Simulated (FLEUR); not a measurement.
```xyz
2
Lattice="0.0000 2.9346 2.9346 2.9346 0.0000 2.9346 2.9346 2.9346 0.0000" Properties=species:S:1:pos:R:3 pbc="T T T"
Ga     0.0000     0.0000     0.0000
As     1.4673     1.4673     1.4673
```

Method: PBE, all-electron FLAPW (FLEUR), scalar-relativistic valence with spin-orbit coupling in second variation in FLEUR.

The set-up and first iterations of a FLEUR log for GaAs (F-43m, 2 atoms in the cell):

```
      Welcome to FLEUR        (www.flapw.de)
      MaX-Release 8.1          (www.max-centre.eu)

 ========== k-point set info ==========
 Selected k-point list: default-1
 k-point list type: mesh
 7 x 7 x 7
 Number of k points: 88

 ------------Calculation Setup---------------------------
           1           2           4           8          11          22          44          88
 Number of basis functions:          272
 Iteration:     1   Distance:       5.56332171 me/bohr^3
 Iteration:     2   Distance:       5.17664520 me/bohr^3
 Iteration:     3   Distance:       2.98938999 me/bohr^3
 Iteration:     4   Distance:       0.90066156 me/bohr^3
 Iteration:     5   Distance:       0.76513670 me/bohr^3
```

The run counts as converged once the distance falls below 0.00001 me/bohr^3, and it stops after 80 iterations at the latest. How does the run end?

The run ended unconverged after 80 iterations. The density distance stalled above the very tight threshold of 0.00001 me/bohr^3 and stood at about ten times that value in the last iteration, while the total energy had long settled, at -114430.31 eV. "Run finished successfully" only says that the program ended normally, not that the density met the threshold. The log goes on:

```
   [... 71 lines left out ...]
 Iteration:    77   Distance:       0.00018946 me/bohr^3
 Iteration:    78   Distance:       0.00009181 me/bohr^3
 Iteration:    79   Distance:       0.00008031 me/bohr^3
 Iteration:    80   Distance:       0.00010320 me/bohr^3
 Run finished successfully
 Stop message:
   all done

[file out, last iteration]
             iter=     80
[...]
          total density-effective poten   -6.7178124169E+03
          total charge density-energy d   -1.5955530168E+02
 Updated energy parameters for spin:           1
[...]
 fermi energy and band-weighting factors:
   [... 8 lines left out ...]

[...]
FERMIE:
          first approx. to ef    (T=0)  :   0.162510 htr   (energy of the highest occ. eigenvalue)
          number of occ. states  (T=0)  :       2464
          first approx. to seigv (T=0)  : -30.400142 htr
          sum of weights of occ. states :  28.000000
          sum of semicore charge        :   0.000000 e
          fermi energy=   0.16375 har   work function=  -4.45577 ev
          number of valence electrons=  56.00000
     band-weighting factor for spin=    1
     k-point=    1
     k-point=    2
     k-point=    3
     k-point=    4
     k-point=    5
     k-point=    6
   [... lines left out ...]
     k-point=   16
     k-point=   17
     k-point=   18
     k-point=   19
     k-point=   20
     k-point=   21
     k-point=   22
     k-point=   23
     k-point=   24
     k-point=   25
     k-point=   26
     k-point=   27
     k-point=   28
     k-point=   29
     k-point=   30
     k-point=   31
     k-point=   32
     k-point=   33
     k-point=   34
     k-point=   35
     k-point=   36
     k-point=   37
     k-point=   38
     k-point=   39
     k-point=   40
     k-point=   41
     k-point=   42
```

The starting cell comes from a database of computed structures (which also holds hypothetical and non-ambient phases and stackings), without a prior relaxation at this level. Its lattice was rescaled by a random factor within 2.5 % of one. Values depend on the basis (sphere radii, cutoffs, local orbitals), which need not be converged.

The run was DFT, PBE, all-electron FLAPW (FLEUR), scalar-relativistic valence with spin-orbit coupling in second variation. Main settings of its input:

| setting | value |
|---|---|
| Kmax | 3.5 1/bohr |
| GmaxXC | 14 1/bohr |
| xcFunctional | pbe |
| jspins | 1 |
| l_soc | T |
| mode | gauss |
| fermiSmearingEnergy | 0.00734986 Htr |
| mesh (inpgen div1-3) | 7 7 7 |
| inpgen gamma flag | false |
| Gmax | 14 1/bohr |
| numbands | 0 |
| maxIterBroyd | 25 |
